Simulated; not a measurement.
Data:

```
GaAs
1.0
   -0.02255     2.81153     2.85159
    2.81153    -0.02255     2.85159
    2.78898     2.78898     0.00000
Ga As
1 1
Cartesian
  0.00000   0.00000  -0.00603
  1.39449   1.39449   1.43183
```

The numbers are results of r2SCAN with spin-orbit coupling, rigid bands (plane waves, PAW), not measurements. Condition of this run: uniaxial stress along [110] of 2 GPa (compression positive) (the target of the relaxation). Cell: cell and atoms relaxed with r2SCAN, then loaded as said.

Predict the conductivity mass (n e² τ/σ) of dilute electrons at 300 K, by direction if it differs.

0.060 (x), 0.060 (y), 0.062 (z) mₑ.

What conductivity effective mass do dilute holes have at 300 K?

0.23 (x), 0.23 (y), 0.42 (z) mₑ, from the diagonal elements of σ. Under this stress x and y are not principal axes: for holes σxy is nearly as large as σxx, so they are much lighter along the stress axis [110] than perpendicular to it in the xy plane.

And the band gap?

0.86 eV at this level; semilocal functionals usually fall short of the measured gap.

Rigid bands, one relaxation time for all states, no polarons.
